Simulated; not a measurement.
## ZrAg (P4/nmm, No. 129)

The numbers are results of LDA (plane waves, PAW), not measurements.

Settings: plane-wave cutoff 500 eV, 16×16×8 k mesh (along the axes of the cell as run), Fermi–Dirac smearing 0.1 eV, no spin polarisation, scalar-relativistic PAW data made under PBE.

Cell (relaxed at this level):

AgZr is taken in the tetragonal space group P4/nmm, origin choice 1 (No. 129), Pearson symbol tP4. Conventional cell: a = b = 3.416 Å, c = 6.447 Å, α = β = γ = 90.00°. Zr on 2c is surrounded by 5 Ag at 2.875–3.015 Å and 1 Ag at 3.432 Å and 4 Zr at 3.057 Å and 4 Zr at 3.416 Å. Ag on 2c is coordinated by 4 Ag at 2.820 Å and 4 Ag at 3.416 Å and 5 Zr at 2.875–3.015 Å and 1 Zr at 3.432 Å. (Neighbours: up to the widest gap in distance over summed covalent radii, below 1.35, at either atom.)

```json
{
  "band_gap": "none"
}
```

Note: the volume lies 5 % below that of the published cell.

Spin–orbit coupling is not included.

The computed numbers hold no vibrational or temperature effects.

It cost very roughly 90 core-seconds of CPU time.

The program is a quantum-chemistry and plane-wave code.
